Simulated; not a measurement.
# W_B in zinc-blende BN

Level of theory: PBE, PAW (plane waves to 420 eV). A supercell of 64 sites (2×2×2 repeats of a cell of 8 atoms) was used; the energies come from a 2×2×2 shifted sampling of its zone. Site at the start: the B site. Finite-size correction: monopole term and site-potential alignment. Dielectric constants: PBE linear response of the host. Host gap at this level: 4.46 eV. These values are not converged in cell size to better than tenths of an eV. The semilocal functional narrows the gap, so deep levels can fall outside it. Spin–orbit coupling is left out, which matters for these heavy elements. Each state is the lowest found from its start.

Formation energies E_f are given with the Fermi level at the valence-band maximum. Chemical conditions: N-rich (Δμ(B) = -2.35 eV, Δμ(W) = -0.34 eV, bounded by WN (P6_3/mmc); only phases computed here count, gases as isolated molecules at 0 K). Reference phases: B: alpha boron, W: bcc W.

Charges with a result: +2, +1, 0, −1. Others weren't obtained, and one of them could lie lower, also by skipping a charge.

```csv
charge,moment (μB),largest move off a lattice site (Å),image correction with alignment (eV),"E_f, N-rich (eV)",above the lowest spin state (eV)
+2†,1.0,0.28,3.06,–,0.00
+1†,2.0,0.30,1.17,–,0.00
+1†,not spin-polarised,0.30,1.17,–,0.70
0,1.0,0.38,0.00,11.20,0.00
0,1.0,0.38,0.00,11.20,0.00
−1†,not spin-polarised,0.45,-0.49,–,0.00
−1†,0.0,0.45,-0.49,–,0.00
```

† Not settled in this cell, so no level is given: charge +2: a large or scattered potential alignment, an image correction of 3.1 eV; charge +1: a large or scattered potential alignment; charge −1: a large or scattered potential alignment, level within 0.1 eV of a band edge or past it.

Starting moments that weren't kept: charge 0 began with 3 μB and ended with 1.0; charge −1 began with 4 μB and ended with 0.0.

Flagged in the runs: a doubtful potential alignment, a strain field that reaches the edge of the cell.
